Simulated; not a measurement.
The starting structures come from a database of crystals and need not be the phases stable at ambient conditions.

By PBEsol, the system below comes out a metal.

## Open channels of TiAu (Pm-3m, CsCl type, 2 atoms a cell, 17.6 Å³ an atom, -7 GPa at this level) against energy

Method: PBEsol (plane waves, PAW).

Direction: normal of (001); mesh across the current 28×28; rigid bands, no spin-orbit coupling. The ferromagnetic order is imposed.

```
E − E_F (eV)  G/A (10¹⁵ S/m²)
------------  ---------------
-1.4                     0.62
-1.2                     0.77
-1.0                     0.86
-0.8                     0.94
-0.6                      1.0
-0.4                     1.00
-0.2                     0.97
0.0                      0.56
0.2                      0.97
0.4                         ?
0.6                      0.76
0.8                      0.86
1.0                         ?
1.2                       1.0
1.4                       1.2
```

Question: Complete the blanks.

Answer: 
- 0.4, G/A (10¹⁵ S/m²): 0.95
- 1.0, G/A (10¹⁵ S/m²): 0.90
